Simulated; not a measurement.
**How far to go with the k-point mesh: a (100) slab of TiB2 (cut from a parent of space group no. 191; 9 atoms in the cell)**

```xyz
9
Lattice="3.0149 0.0000 0.0000 0.0000 3.2138 0.0000 0.0000 0.0000 20.9625" Properties=species:S:1:pos:R:3 pbc="T T T"
Ti     0.7537     0.0000     7.8703
B      2.2611     1.6069     7.0000
B      2.2611     1.6069     8.7406
Ti     2.2611     0.0000    10.4812
B      0.7537     1.6069     9.6109
B      0.7537     1.6069    11.3515
Ti     0.7537     0.0000    13.0922
B      2.2611     1.6069    12.2218
B      2.2611     1.6069    13.9625
```

Computed with PBE (plane waves, PAW).

Base settings: basis.ecutwfc = 420 eV; kpoints.mp_grid.grid = 10 9 1; hamiltonian.xc = pbe; hamiltonian.pseudopotentials = {kind: paw} (the program's default PAW files); scf.occupations.method = fermi_dirac; scf.occupations.width = 0.1 eV.

Only quantities that move along the ladder and can be compared are tabulated.

The count of work is k-points × plane waves × bands × iterations; it is no time. Core times come from one kind of shared machine, to one figure; runs under 30 s give none.

The starting cell has typed, rounded lattice constants, without a prior relaxation at this level. The slab is cut from that crystal, and its faces are unrelaxed. Its lattice was rescaled by up to half a per cent. Spin polarisation is off. In the base run, forces exceed 1 eV/Å.

Steps (kpoints.mp_grid.grid): 2 2 1; 3 2 1; 3 3 1; 4 4 1; 5 5 1; 6 6 1; 7 6 1; 8 8 1; 9 9 1; 10 9 1; 11 10 1; 13 12 1; 15 14 1; 17 16 1; 20 19 1; 24 22 1; 28 26 1.

Problem. What is the coarsest kpoints.mp_grid.grid that holds the free energy within 0.5 meV/atom of the last step, with all finer ones?

Solution. 9 9 1, at 0.12 of the last step's count of work; the step before is off by 1.0 meV/atom.

Problem. What is the coarsest kpoints.mp_grid.grid that holds the forces within 0.02 eV/Å of the last step, with all finer ones?

Solution. 13 12 1, at 0.27 of the last step's count of work; the step before is off by 0.022 eV/Å.

```tsv
kpoints.mp_grid.grid	free energy less the last step's (meV/atom)	largest difference of a force vector from the last step's (eV/Å)	count of work / last	core time / last (rough)
2 2 1	132.61	0.433	0.025	–
3 2 1	26.52	0.250	0.025	–
3 3 1	-6.40	0.060	0.022	–
4 4 1	-4.24	0.191	0.050	–
5 5 1	-0.44	0.160	0.043	–
6 6 1	0.61	0.068	0.089	–
7 6 1	1.58	0.044	0.089	–
8 8 1	1.03	0.015	0.12	–
9 9 1	0.42	0.039	0.12	–
10 9 1	0.31	0.030	0.14	–
11 10 1	-0.25	0.022	0.20	–
13 12 1	-0.26	0.008	0.27	–
15 14 1	-0.09	0.002	0.36	–
17 16 1	-0.02	0.001	0.45	–
20 19 1	-0.01	0.001	0.61	0.4
24 22 1	0.00	0.001	0.74	0.6
28 26 1	0.00	0.000	1.0	1
```

Keys are those of the program.
